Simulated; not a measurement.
We consider L1₀ (CuAu-type) FePt, described by PBE-D4 (plane waves, PAW).

Settings: plane-wave cutoff 520 eV, 20×20×16 k mesh (along the axes of the cell as run), Fermi–Dirac smearing 0.05 eV, spin-polarised with parallel moments, scalar-relativistic PAW data made under PBE.

Response to compression and expansion (c/a stays nearly constant):

Shape and atoms are relaxed at each volume.

| V (Å³/atom) | P (GPa) | moment (μB per cell of 2 atoms) |
|---|---|---|
| 13.103 | 9.94 | 3.18 |
| 13.376 | 4.66 | 3.22 |
| 13.649 | 0.00 | 3.25 |
| 13.922 | -4.12 | 3.29 |
| 14.195 | -7.77 | 3.32 |
